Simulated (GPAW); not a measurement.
Band structure of SrCl2 (P1, 3 atoms in the cell).

```
CELL_PARAMETERS angstrom
      0.00000     3.49000     3.49000
      3.49000     0.00000     3.49000
      3.49000     3.49000     0.00000
ATOMIC_POSITIONS crystal
  Sr 0.99730 0.99108 0.00238
  Cl 0.24109 0.25738 0.24815
  Cl 0.76162 0.75154 0.74947
```

Level of theory: PBE, GPAW PAW datasets PBE (gpaw-data 1.0.1) (plane waves; GPAW 25.7.0).

Settings: mode = pw; ecut = 550 eV; xc = PBE; kpts = 4 4 4; mesh shift (steps) = 0 0 0; occupations.name = fermi-dirac; occupations.width = 0.05 eV; nbands = -6; convergence.density = 1e-05 e/electron; convergence.energy = 1e-05 eV/electron; convergence.bands = -4; symmetry.symmorphic = false; symmetry.tolerance = 0.0005; maxiter = 120.

The starting cell has typed, rounded lattice constants, without a prior relaxation at this level. Its atoms were displaced at random from the sites of space group no. 225.

Predict the gap along the standard path and the places of the band edges.

The gap along the path is 5.32 eV, from X to Γ; the smallest direct gap on it is 5.51 eV.

Levels in eV from the top of the valence band on the SCF mesh, bands 9 to 16:
```csv
point,9,10,11,12,13,14,15,16
Γ,-2.07,-0.36,-0.34,-0.34,5.32,6.11,6.13,8.89
X,-1.88,-0.45,-0.36,0.00,5.51,7.04,7.62,7.90
W,-1.23,-1.19,-0.31,-0.11,6.23,7.02,7.22,7.23
K,-1.73,-0.68,-0.55,-0.11,5.96,7.12,7.36,7.59
L,-1.44,-1.30,-1.16,-1.04,6.68,6.76,7.37,7.87
U,-1.73,-0.67,-0.57,-0.10,5.96,7.10,7.37,7.59
```
